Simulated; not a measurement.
Consider Cu in the fcc (Cu type) structure (space group Fm-3m, No. 225; a = 3.518 Å; relaxed with 0.1 eV smearing). Axes: x, y, z lie along the cube axes.

The values are results of LDA (PAW; 420 eV plane waves; without spin-orbit coupling), not measurements.

For the base:

| Item | Value |
|---|---|
| Pressure | 0.0 GPa |
| Shortest interatomic distance | 2.488 Å |

Now apply this change: uniaxial strain ε_zz = +3.00 %, all other strain components held at zero; the atoms relax in the strained cell.

Question: What happens to the pressure?

Answer: The pressure (mean of the normal stresses, compression positive) goes from zero to -5.1 GPa.

Question: What happens to the energy relative to the base?

Answer: The energy rises by 6.8 meV/atom.

Question: How does this affect the shortest interatomic distance?

Answer: The shortest interatomic distance is still 2.488 Å.

Whether these cells are dynamically stable was not tested. All final runs are without spin polarisation.
